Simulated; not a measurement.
## CsPbCl3: response to strain

The parent structure is CsPbCl3 in the cubic perovskite structure (space group Pm-3m, No. 221).

```
CELL_PARAMETERS angstrom
      5.61875     0.00000     0.00000
      0.00000     5.61875     0.00000
      0.00000     0.00000     5.61875
ATOMIC_POSITIONS crystal
  Cs 0.00000 0.00000 0.00000
  Pb 0.50000 0.50000 0.50000
  Cl 0.50000 0.00000 0.50000
  Cl 0.00000 0.50000 0.50000
  Cl 0.50000 0.50000 0.00000
```

Cartesian axes are those of the cell as printed.

Strains are applied to the cell and any free atomic positions relax.

All numbers come from Kohn–Sham DFT with the PBEsol functional, run with PAW and 420 eV plane waves, no SOC.

```
change                          volume per atom  band gap
------------------------------  ---------------  --------
base                                   35.48 Å³   1.83 eV
uniaxial strain ε_zz = −3.00 %         34.41 Å³       ___
uniaxial strain ε_zz = −2.40 %         34.63 Å³   1.65 eV
uniaxial strain ε_zz = −1.80 %         34.84 Å³   1.70 eV
uniaxial strain ε_zz = −1.20 %         35.05 Å³   1.75 eV
uniaxial strain ε_zz = −0.60 %         35.26 Å³   1.79 eV
```

### Question
What belongs in the blanks?

### Answer

- uniaxial strain ε_zz = −3.00 %, band gap: 1.60 eV

Spin-orbit coupling, missing from the scalar runs, can matter with Pb. No phonon test of stability was made. Many cubic perovskites are stable only at high temperature; tilts and polar distortions were not tested. This is not the structure that CsPbCl3 has at room temperature and ambient pressure.
